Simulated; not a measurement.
The parent structure is InAs in the zinc blende structure (space group F-43m, No. 216; a = 6.187 Å).

Calculations: DFT with PBE, PAW potentials and a 420 eV plane-wave cutoff, without spin-orbit coupling, earlier PAW set.

One change was made to it. Results:

```
quantity                             base       after
-----------------------------  ----------  ----------
band gap                             zero     0.16 eV
shortest interatomic distance     2.679 Å     2.488 Å
density                        5.32 g/cm³  5.06 g/cm³
```

**Question.** Which change produced these results?
A) In → Ga
B) In → Cd
C) As → Ru

**Answer.** A, In → Ga. For comparison, the band gap in the other runs: As → Ru gives zero; In → Cd gives zero.

No phonon test of stability was made. As relaxed here, InRu and CdAs are hypothetical phases, not in the database extracts checked. All final runs are without spin polarisation. An odd electron count without spin: InRu and CdAs. InRu has a high density of states at the Fermi level and may be magnetic at this level. A zero or small gap of GaAs and InAs can be the functional's error rather than a property of the material.
